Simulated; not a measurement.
DFT, PBE, plane waves, the program's default PAW files: fluorite CoSi2, atoms displaced (Co4Si8), 12 atoms. Basis and mesh were picked for this test and aren't claimed converged.

```json
{
 "cell": "5.37, 5.37, 5.37 Å; 90, 90, 90°",
 "distance_to_the_nearest_atom": "2.17 to 2.30 Å",
 "task": "single point",
 "k mesh": "6×6×6",
 "hamiltonian.xc": "pbe",
 "kind_of_files": "paw",
 "scf.occupations.method": "fermi_dirac",
 "scf.occupations.width": "0.1 eV",
 "output.forces": "true",
 "memory maximum (--max-ram)": "2010MiB",
 "accuracy": "medium (default)",
 "basis.precision": "auto (default)",
 "basis.xc_grid": "2 (default)",
 "scf.eigensolver.kind": "auto (default)",
 "scf.mixing.algorithm": "auto (default)",
 "scf.mixing.preconditioner": "auto (default)",
 "scf.convergence.dr2_threshold": "1.54422e-07 (default)",
 "scf.lower_state_search": "light (default)",
 "k-points after symmetry": "112",
 "bands_at_the_start": "62",
 "electrons": "100",
 "plane waves at Γ": "2969",
 "cutoff (eV)": "420",
 "FFT grid": "36×36×36",
 "symmetry_operations": "1"
}
```

It runs on a single node (Arm Neoverse V2, 96 cores on 1 socket, no SMT, 1 L3 cache group).

Run on 32 threads, it takes 9.2 s from launch to exit:

```bash
OMP_NUM_THREADS=32 DFT_TIMINGS=1 dft run --backend cpu --threads 32 --max-ram 2010MiB --events-out run.ndjson --runs-dir run.runs --progress --plain run.yaml
```

From its output:

```
precision: basis.precision auto
Crystal: 12 atoms, lattice volume = 154.422 Å³
Basis set: ecut = 420 eV, 2969 PW (Γ), exchange–correlation on 72×72×72 points (8 copies of the dense FFT grid, shifted against one another)
Bands: 62, of which v1, the nominal top of the filled ones, is band 50 counted from 1 (49 counted from 0)
Symmetry: 1 space group operations
k-points: 112 of 216 (time reversal used)
Initial density: superposition of atomic densities (neutral atoms: chi_scale 0, normalization atom), corrected by the library's trained network
Initial wavefunctions: pseudopotential atomic-orbital guess
Eigensolver: davidson (3 slots)
Real-arithmetic eigensolve: used at k-points that are their own negatives
Memory: 1.93 GiB modelled of 1.78 GiB budget (scf loop, 108 %)
Memory: 1.51 GiB modelled of 1.78 GiB budget (cold-start seed, 85 %)
Memory: 1.73 GiB modelled of 1.78 GiB budget (energy derivatives, 97 %)
all-band conjugate gradients solve this SCF's bands
preconditioner: auto → Kerker
...
── phase timings ───────────────────────
phase                  total
diag                  7.102s
density               0.461s
complement_search     0.397s
forces                0.128s
potential             0.046s
mixing                0.016s
fermi                 0.007s
energy                0.003s
xc_out                0.001s
energy_assemble       0.001s
paw_out               0.001s
hubbard               0.000s
efg                   0.000s
work_function         0.000s
charged_cell          0.000s
Σ                     8.163s
```

Times are wall-clock medians of two to five runs, from launch to exit, with nothing else on the machine. Processes are pinned to neighbouring cores unless said otherwise. The build: release build for Arm (Neoverse V2), one process with threads; another build can shift the numbers. Scratch files lie in a memory file system.

**Question.** Read the timing block: which change would cut the largest part, on the same cores and with the result kept within 1.0 meV/atom in energy, 10 meV/Å in forces (largest component)?

**Answer.** The largest part is band solves (diag), 77 % of the time from launch to exit. The iterations solve 112 k-points in 3 slots. One change that relieves it (others may too): going from --max-ram 2010MiB to --max-ram 200GiB, one of the fastest of the measured ones that keep the result: 9.2 s to 3.5 s (2.6× as fast). The largest move is in band solves (diag): 7.1 s to 2.7 s. The plan models 1.9 GiB in the first run and 3.5 GiB in the second, and the runs differ in these notices: shell_response_left_out, slots_ram_shed. What the program resolved moves too: eigensolver slots from 3 to 32. SCF iterations go from 14 to 9; applications of H to a band go from 156528 to 115686. These two results differ by: energy under 0.001 meV/atom, forces (largest component) 0.035 meV/Å. Others tried: --max-ram 6720MiB (3.5 s); --max-ram 9080MiB (3.5 s); --max-ram 4970MiB (3.6 s); --max-ram 3680MiB (3.7 s); --max-ram 2720MiB (4.1 s).

Keys are those of the program.
